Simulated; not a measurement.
The reference is ZnSe in the zinc blende structure (space group F-43m, No. 216).

```
ZnSe
1.0
    0.00000     2.86650     2.86650
    2.86650     0.00000     2.86650
    2.86650     2.86650     0.00000
Se Zn
1 1
Direct
  0.75000   0.75000   0.75000
  0.00000   0.00000   0.00000
```

Cartesian axes are those of the cell as printed.

Computed with PBE (PAW; 420 eV plane waves; spin-orbit coupling left out).

Before the change:

The band gap is 1.15 eV and the valence-band top at Γ comes out as 0.00, 0.00, 0.00 eV.

Now apply this change: uniaxial strain ε_yy = +1.39 %, all other strain components held at zero; the atoms relax in the strained cell.

Q: What happens to the energy relative to the base, band gap and valence-band top at Γ?

A: The energy rises by 1.1 meV/atom; the band gap decreases by 0.07 eV (1.15 eV → 1.08 eV); the valence-band top at Γ (three highest levels, from the VBM) becomes 0.00, 0.00, -0.05 eV (base: 0.00, 0.00, 0.00 eV).

No phonon test of stability was made.
